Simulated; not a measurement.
Base system: NaCl in the rock salt structure (space group Fm-3m, No. 225; a = 5.696 Å). Axes: x, y, z lie along the cube axes.

Computed with PBE (PAW; 420 eV plane waves; scalar-relativistic without spin-orbit coupling).

For the base:

```
Property                Value
-------------  --------------
Electron mass  0.40 mₑ (at Γ)
Band gap              5.00 eV
```

The change: the cell is stretched by 2.50 % along z with no lateral relaxation, atoms relaxed at fixed cell.

### Question
Estimate the effect on the energy relative to the base.

### Answer
The energy increases by 1.9 meV/atom.

### Question
Predict the new stress.

### Answer
The stress (xx, yy, zz, yz, xz, xy; compression positive) is (-0.28, -0.28, -0.99, 0.00, 0.00, 0.00) GPa.

### Question
How does this affect the electron mass?

### Answer
The electron mass goes from 0.40 mₑ (at Γ) to 0.41 mₑ (at Γ).

### Question
Predict the new band gap.

### Answer
The band gap falls by 0.102 eV, from 5.00 eV to 4.89 eV.

The cells carry an imposed strain or load. Effective masses come from finite differences of ±0.01 Å⁻¹. No phonon test of stability was made.
